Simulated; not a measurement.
A structure of bcc Mo (1 1 0) on monoclinic HfO2 (0 1 0) (film strained to the substrate, started from cuts of the bulks and a machine-learned relaxation; slabs Hf12O24 and Mo20, which can lie off the formulas) off equilibrium:

```yaml
crystal:
  lattice:
    - [5.35245, 0.00000, -0.00087]
    - [0.86626, 5.08831, 0.00325]
    - [-2.16282, 0.44374, 29.53443]
  atoms:
    - { symbol: Hf, position: [0.32913, 0.28147, 0.05533] }
    - { symbol: Hf, position: [0.79148, 0.71006, 0.20676] }
    - { symbol: Hf, position: [0.25865, 0.70656, 0.13590] }
    - { symbol: Hf, position: [0.84239, 0.27209, 0.11761] }
    - { symbol: O, position: [0.19792, 0.03563, 0.09405] }
    - { symbol: O, position: [0.90951, 0.92195, 0.15614] }
    - { symbol: O, position: [0.42481, 0.91854, 0.18474] }
    - { symbol: O, position: [0.68197, 0.09439, 0.06481] }
    - { symbol: O, position: [0.09700, 0.43310, 0.17334] }
    - { symbol: O, position: [0.03615, 0.52049, 0.08536] }
    - { symbol: O, position: [0.50705, 0.54339, 0.08862] }
    - { symbol: O, position: [0.59911, 0.43477, 0.17062] }
    - { symbol: Hf, position: [0.38823, 0.25707, 0.22256] }
    - { symbol: Hf, position: [0.86465, 0.69277, 0.38207] }
    - { symbol: Hf, position: [0.33457, 0.69855, 0.30974] }
    - { symbol: Hf, position: [0.91774, 0.25176, 0.29486] }
    - { symbol: O, position: [0.26329, 0.04635, 0.27206] }
    - { symbol: O, position: [0.98862, 0.90346, 0.33242] }
    - { symbol: O, position: [0.49871, 0.90257, 0.35940] }
    - { symbol: O, position: [0.75338, 0.04741, 0.24521] }
    - { symbol: O, position: [0.17313, 0.41897, 0.34689] }
    - { symbol: O, position: [0.07949, 0.53089, 0.25752] }
    - { symbol: O, position: [0.58140, 0.52972, 0.25981] }
    - { symbol: O, position: [0.67126, 0.42018, 0.34487] }
    - { symbol: Hf, position: [0.46173, 0.24033, 0.39777] }
    - { symbol: Hf, position: [0.93296, 0.66575, 0.54953] }
    - { symbol: Hf, position: [0.41648, 0.67874, 0.48724] }
    - { symbol: Hf, position: [0.99726, 0.24233, 0.46862] }
    - { symbol: O, position: [0.34525, 0.02714, 0.44826] }
    - { symbol: O, position: [0.06123, 0.91255, 0.51054] }
    - { symbol: O, position: [0.57988, 0.85585, 0.53934] }
    - { symbol: O, position: [0.82890, 0.03117, 0.41989] }
    - { symbol: O, position: [0.22340, 0.42769, 0.51908] }
    - { symbol: O, position: [0.15590, 0.51604, 0.43101] }
    - { symbol: O, position: [0.65465, 0.51444, 0.43409] }
    - { symbol: O, position: [0.75261, 0.40573, 0.51624] }
    - { symbol: Mo, position: [0.26407, 0.78157, 0.64803] }
    - { symbol: Mo, position: [0.76162, 0.78351, 0.64949] }
    - { symbol: Mo, position: [0.01634, 0.28111, 0.64751] }
    - { symbol: Mo, position: [0.51702, 0.28560, 0.64839] }
    - { symbol: Mo, position: [0.92435, 0.02512, 0.72337] }
    - { symbol: Mo, position: [0.42304, 0.02580, 0.72333] }
    - { symbol: Mo, position: [0.67393, 0.52423, 0.72355] }
    - { symbol: Mo, position: [0.17392, 0.52410, 0.72307] }
    - { symbol: Mo, position: [0.58245, 0.26661, 0.80204] }
    - { symbol: Mo, position: [0.08308, 0.26685, 0.80204] }
    - { symbol: Mo, position: [0.33285, 0.76672, 0.80191] }
    - { symbol: Mo, position: [0.83288, 0.76650, 0.80203] }
    - { symbol: Mo, position: [0.24128, 0.50956, 0.88068] }
    - { symbol: Mo, position: [0.73816, 0.50923, 0.88082] }
    - { symbol: Mo, position: [0.98880, 0.00781, 0.88019] }
    - { symbol: Mo, position: [0.49063, 0.00805, 0.88105] }
    - { symbol: Mo, position: [0.89572, 0.75093, 0.95536] }
    - { symbol: Mo, position: [0.39579, 0.75001, 0.95667] }
    - { symbol: Mo, position: [0.64261, 0.25042, 0.95668] }
    - { symbol: Mo, position: [0.13916, 0.24950, 0.95369] }
```

Method: PBE (plane waves to 420 eV, PAW). Spin–orbit coupling is left out; the runs are not spin-polarised. Its k-point mesh 5×5×1, Fermi–Dirac width 0.05 eV.

Question: What forces act on the atoms (eV/Å, in the order given), and what is the pressure?

Answer: 
```
atom      Fx      Fy      Fz
----  ------  ------  ------
Hf1   -0.137   0.284   0.493
Hf2    0.157  -0.212   0.187
Hf3    0.277  -0.095   0.211
Hf4    0.047   0.307   0.463
O5    -0.002   0.107  -0.208
O6    -0.032   0.131  -0.086
O7    -0.023   0.160   0.037
O8    -0.167  -0.458  -1.199
O9    -0.165  -0.079  -0.012
O10    0.059   0.139  -0.712
O11    0.185  -0.144  -0.431
O12   -0.109  -0.167  -0.066
Hf13  -0.211   0.197  -0.052
Hf14   0.216  -0.186   0.018
Hf15   0.234  -0.229  -0.099
Hf16  -0.223   0.228   0.066
O17    0.044  -0.204   0.064
O18   -0.046   0.199  -0.045
O19    0.000   0.149   0.040
O20    0.031  -0.153  -0.026
O21   -0.133  -0.110   0.058
O22    0.136   0.107  -0.036
O23    0.131   0.096   0.048
O24   -0.128  -0.095  -0.040
Hf25  -0.151   0.218  -0.216
Hf26  -0.035  -0.258  -0.781
Hf27  -0.014  -0.337  -0.519
Hf28  -0.335   0.095  -0.268
O29    0.032  -0.134   0.107
O30    0.055  -0.106   0.298
O31    0.339   0.500   1.202
O32    0.031  -0.153  -0.012
O33   -0.043  -0.114   0.793
O34    0.220   0.073   0.077
O35    0.120   0.177   0.072
O36   -0.174   0.153   0.416
Mo37  -0.048   0.148   0.200
Mo38   0.187  -0.002  -0.282
Mo39   0.020  -0.027   0.360
Mo40  -0.154  -0.176  -0.149
Mo41  -0.045   0.004   0.172
Mo42  -0.023  -0.030   0.295
Mo43  -0.020   0.029   0.120
Mo44   0.000   0.076   0.105
Mo45  -0.019   0.042  -0.051
Mo46  -0.059  -0.047   0.055
Mo47  -0.002   0.005   0.003
Mo48  -0.025   0.003   0.018
Mo49  -0.072   0.020  -0.126
Mo50  -0.003  -0.072  -0.260
Mo51  -0.039  -0.045  -0.201
Mo52   0.020   0.117  -0.288
Mo53  -0.006  -0.131   0.270
Mo54  -0.020   0.060  -0.102
Mo55  -0.060  -0.106   0.426
Mo56   0.179   0.045  -0.407
```

Pressure: 1.67 GPa.
